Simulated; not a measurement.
Start of a relaxation of (Zr,Ti)O2 alloy cell TiZrO4 (monoclinic (baddeleyite) start), prepared with a machine-learned potential:

```
CELL_PARAMETERS angstrom
      9.94721     0.00000    -1.55521
      0.00000     5.05457     0.00000
      0.10971     0.00000     5.42375
ATOMIC_POSITIONS crystal
  Zr 0.14459 0.46418 0.71503
  Zr 0.64459 0.46418 0.71503
  Ti 0.37723 0.53662 0.29869
  Ti 0.87723 0.53662 0.29869
  Ti 0.37723 0.96338 0.79869
  Ti 0.87723 0.96338 0.79869
  Zr 0.14459 0.03582 0.21503
  Zr 0.64459 0.03582 0.21503
  O  0.02437 0.19690 0.88339
  O  0.52437 0.19690 0.88339
  O  0.45974 0.80036 0.13870
  O  0.95974 0.80036 0.13869
  O  0.45974 0.69964 0.63870
  O  0.95974 0.69964 0.63870
  O  0.02437 0.30310 0.38339
  O  0.52437 0.30310 0.38339
  O  0.21864 0.80765 0.90752
  O  0.71864 0.80765 0.90752
  O  0.27545 0.30488 0.05668
  O  0.77544 0.30488 0.05668
  O  0.27544 0.19511 0.55668
  O  0.77544 0.19511 0.55668
  O  0.21864 0.69235 0.40752
  O  0.71864 0.69235 0.40752
```

These are PBE (plane waves to 420 eV, PAW) values and carry that method's errors. Spin–orbit coupling is left out; the runs are not spin-polarised. Its k-point mesh 2×4×4, Fermi–Dirac width 0.01 eV.

Held fixed: nothing of the cell; free forces relaxed under 0.03 eV/Å.

**Question.** What does it relax into, and how much energy is released?

**Answer.** The energy falls by 0.089 eV, and the end has space group Pc, which the start had and the run cannot lower.

```
CELL_PARAMETERS angstrom
      9.88830     0.00000    -1.42731
      0.00000     4.99754     0.00000
      0.17634     0.00000     5.40803
ATOMIC_POSITIONS crystal
  Zr 0.14413 0.46668 0.71582
  Zr 0.64413 0.46668 0.71582
  Ti 0.37732 0.52990 0.30047
  Ti 0.87732 0.52990 0.30047
  Ti 0.37732 0.97010 0.80047
  Ti 0.87732 0.97010 0.80047
  Zr 0.14413 0.03332 0.21582
  Zr 0.64413 0.03332 0.21582
  O  0.02430 0.20325 0.88892
  O  0.52430 0.20325 0.88892
  O  0.46044 0.79408 0.13705
  O  0.96044 0.79408 0.13705
  O  0.46044 0.70592 0.63705
  O  0.96044 0.70592 0.63705
  O  0.02430 0.29675 0.38892
  O  0.52430 0.29675 0.38892
  O  0.21735 0.80772 0.90439
  O  0.71735 0.80772 0.90439
  O  0.27646 0.30035 0.05334
  O  0.77646 0.30035 0.05334
  O  0.27646 0.19965 0.55334
  O  0.77646 0.19965 0.55334
  O  0.21735 0.69228 0.40439
  O  0.71735 0.69228 0.40439
```
